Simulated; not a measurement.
# A Co vacancy (middle of the slab) in a 3x3 cell of the 1x1 (0001) surface of hcp Co, ferromagnetic

All values below come from PBE (plane waves to 420 eV, PAW).

Model: 35-atom slab, 6.0 Å thick at the start (thin: gaps and levels are the slab's own), 5x5x1 mesh, Fermi-Dirac 0.1 eV, dipole correction, 9 atoms held, the rest relaxed; symmetry of the start imposed; spin-polarised, no spin-orbit, no U.

```yaml
formation energy against hcp Co, ferromagnetic: 1.90 eV
work_function_of_the_top_face: 4.98 eV
change_of_the_work_function: 0.009 eV
change_of_the_step_from_the_bottom_to_the_top_vacuum_level_against_the_clean_slab: 0.001 eV
energy_released_by_relaxation: 0.026 eV
magnetic_moment_of_the_cell: 59.62 μB
largest_move_of_a_host_atom: 0.05 Å
```
